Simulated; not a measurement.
ZnTe (F-43m), r2SCAN with spin-orbit coupling, rigid bands: band gap 1.52 eV, N_c = 9.87e17 cm⁻³ and N_v = 1.63e19 cm⁻³ at 300 K, conductivity masses of 0.118 mₑ (electrons) and 0.480 mₑ (holes). Take k_BT = 0.02585 eV.

Question: What built-in voltage has an abrupt junction with N_A = 1e16 and N_D = 1e17 cm⁻³, all dopants ionised?

Answer: V_bi = E_g/e − (k_BT/e) ln(N_c N_v/(N_A N_D)) = 1.52 − 0.02585 × 9.69 = 1.27 V. It follows the computed gap one for one.

Question: A film of it is 8 nm thick. Estimate the confinement energies in an infinite well.

Answer: ħ²π²/(2m t²) = 0.376 eV·nm²/(m/mₑ × t²) gives 49.8 meV for electrons and 12.2 meV for holes, so the gap would widen to about 1.58 eV. Finite barriers and nonparabolic bands lower this, and with several valleys or bands the heaviest mass along the normal sets the lowest level, not this average.

Question: What thermal injection velocity √(2k_BT/πm) limits a ballistic channel?

Answer: 1.57e7 cm/s for electrons and 7.77e6 cm/s for holes, a ratio of √(m_h/m_e) = 2.02, for dilute carriers.

Rigid, parabolic bands with the computed gap; masses take one relaxation time for all states.
